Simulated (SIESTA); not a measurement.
Input and output of a self-consistent single point for SiRu (P2_13, 8 atoms in the cell) (SIESTA).

Level of theory: GGA PBE, numerical atomic orbitals DZP, PseudoDojo PBE standard norm-conserving potentials (rewritten from UPF to PSML) (SIESTA).

The change in words: lattice scaled by 0.98. Reference geometry:
```
CELL_PARAMETERS angstrom
      4.79853     0.00000     0.00000
      0.00000     4.79853     0.00000
      0.00000     0.00000     4.79853
ATOMIC_POSITIONS crystal
  Si 0.16242 0.33758 0.66242
  Si 0.33758 0.66242 0.16242
  Si 0.66242 0.16242 0.33758
  Si 0.83758 0.83758 0.83758
  Ru 0.87059 0.62941 0.37059
  Ru 0.62941 0.37059 0.87059
  Ru 0.37059 0.87059 0.62941
  Ru 0.12941 0.12941 0.12941
```

Reference input (self-consistent single point, DFT, GGA PBE, numerical atomic orbitals DZP, PseudoDojo PBE standard norm-conserving potentials (rewritten from UPF to PSML)): XC.functional = GGA; XC.authors = PBE; potentials = PseudoDojo PBE standard; PAO.BasisSize = DZP; PAO.EnergyShift = 0.005 Ry; MeshCutoff = 400 Ry; kgrid.MonkhorstPack = 6 6 6; OccupationFunction = FD; ElectronicTemperature = 0.02 eV; MaxSCFIterations = 150; SCF.Mixer.Method = Pulay; SCF.Mixer.Weight = 0.1. This run's input differs from it in these lines:

```diff
@@ -12,5 +12,5 @@
 %block LatticeVectors
-     4.798534000    0.000000000    0.000000000
-     0.000000000    4.798534000    0.000000000
-     0.000000000    0.000000000    4.798534000
+     4.702563000    0.000000000    0.000000000
+     0.000000000    4.702563000    0.000000000
+     0.000000000    0.000000000    4.702563000
 %endblock LatticeVectors
@@ -18,10 +18,10 @@
 %block AtomicCoordinatesAndAtomicSpecies
-     0.779377892    1.619889108    3.178644892  1
-     1.619889108    3.178644892    0.779377892  1
-     3.178644892    0.779377892    1.619889108  1
-     4.019156108    4.019156108    4.019156108  1
-     4.177555715    3.020245285    1.778288715  2
-     3.020245285    1.778288715    4.177555715  2
-     1.778288715    4.177555715    3.020245285  2
-     0.620978285    0.620978285    0.620978285  2
+     0.763790282    1.587491218    3.115071782  1
+     1.587491218    3.115071782    0.763790282  1
+     3.115071782    0.763790282    1.587491218  1
+     3.938772718    3.938772718    3.938772718  1
+     4.094004322    2.959840178    1.742722822  2
+     2.959840178    1.742722822    4.094004322  2
+     1.742722822    4.094004322    2.959840178  2
+     0.608558678    0.608558678    0.608558678  2
 %endblock AtomicCoordinatesAndAtomicSpecies
```

Output (repeated stretches shortened):

```
        iscf     Eharris(eV)        E_KS(eV)     FreeEng(eV)     dDmax    Ef(eV) dHmax(eV)
   scf:    1   -11340.468627   -11444.611734   -11444.611734  0.714572 -3.198005 12.231604
   scf:    2   -11468.000508   -11457.521223   -11457.521223  0.137869 -3.893140  7.582809
   scf:    3   -11466.561319   -11464.916365   -11464.916407  0.185290 -4.884528  0.429807
   scf:    4   -11465.091550   -11465.036240   -11465.036299  0.090624 -4.893498  0.600797
   scf:    5   -11465.102634   -11465.076637   -11465.076740  0.025124 -4.962723  0.174235
   [... 2 lines left out ...]
   scf:    8   -11465.080720   -11465.080647   -11465.080770  0.001036 -5.003516  0.010969
   scf:    9   -11465.080673   -11465.080664   -11465.080787  0.000228 -5.004379  0.003594
   scf:   10   -11465.080665   -11465.080665   -11465.080788  0.000103 -5.005019  0.000227
   scf:   11   -11465.080665   -11465.080665   -11465.080788  0.000014 -5.004936  0.000356
SCF Convergence by DM+H criterion
max |DM_out - DM_in|         :     0.0000140084
max |H_out - H_in|      (eV) :     0.0003559716
SCF cycle converged after 11 iterations

Using DM_out to compute the final energy and forces

siesta: E_KS(eV) =           -11465.0807

siesta: E_KS - E_eggbox =    -11465.0807

siesta: Atomic forces (eV/Ang):
     1   -0.057427    0.057427   -0.057427
     2    0.057427   -0.057427   -0.057427
     3   -0.057427   -0.057427    0.057427
     4    0.057427    0.057427    0.057427
     5   -0.179928    0.179928   -0.179928
     6    0.179928   -0.179928   -0.179928
     7   -0.179928   -0.179928    0.179928
     8    0.179928    0.179928    0.179928
   Tot   -0.000000    0.000000    0.000000
   Max    0.179928
   Res    0.133551    sqrt( Sum f_i^2 / 3N )
   Max    0.179928    constrained

   [... lines left out ...]
siesta: FreeEng =    -11465.080788
siesta: Cell volume =        103.992943 Ang**3
siesta:          71.06048031         75.89091372  kBar
   [... lines left out ...]

             -0.076  -0.060  -0.076

mulliken: Qtot =       80.000

Mulliken Atomic Populations:
Atom #   charge [q] valence [e]  Species
     1     0.288120    3.711880  Si
     2     0.288120    3.711880  Si
     3     0.288120    3.711880  Si
     4     0.288120    3.711880  Si
     5    -0.288120   16.288120  Ru
     6    -0.288120   16.288120  Ru
     7    -0.288120   16.288120  Ru
     8    -0.288120   16.288120  Ru
 Total    -0.000000
```

The run converged in 11 iterations. Against the reference run the free energy goes down by 3.3 meV/atom, the pressure goes from -7.53 to 7.11 GPa, the largest force goes from 0.114 to 0.312 eV/Å and the gap on the mesh goes from 0.234 to 0.252 eV.

The starting cell comes from a database of computed structures (which also holds hypothetical and non-ambient phases and stackings), without a prior relaxation at this level. Its lattice was rescaled by a random factor within 2.5 % of one. For this run, on top of that: lattice scaled by 0.98. Spin polarisation is off. Values carry the incompleteness of an atom-centred basis. With a pressure of about 7 GPa the cell is away from its equilibrium volume at this level.

Cost on one core of a shared machine: roughly 4 min.
